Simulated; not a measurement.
The parent structure is LiCl in the rock salt structure (space group Fm-3m, No. 225; a = 5.064 Å). Axes: x, y, z lie along the cube axes.

Calculations: unnamed code, PBEsol, PAW, cutoff 420 eV, no spin-orbit coupling.

Strains are applied to the cell and any free atomic positions relax; under biaxial strain the out-of-plane vector relaxes too.

One change was made to it. Results:

```csv
quantity,base,after
band gap,6.35 eV,6.10 eV
"pressure (mean of the normal stresses, compression positive)",0.00 GPa,-0.81 GPa
"valence-band top at Γ (three highest levels, from the VBM)",–,"0.00, -0.15, -0.15 eV"
```

Which change produced these results?
A. biaxial strain −1.25 %, plane normal [111], relaxed out of plane
B. biaxial strain +2.50 %, plane normal [111], relaxed out of plane
C. biaxial strain +1.67 %, plane normal [111], relaxed out of plane

C, biaxial strain +1.67 %, plane normal [111], relaxed out of plane. For comparison, the band gap in the other runs: biaxial strain +2.50 %, plane normal [111], relaxed out of plane gives 5.98 eV; biaxial strain −1.25 %, plane normal [111], relaxed out of plane gives 6.42 eV.

No phonon test of stability was made.
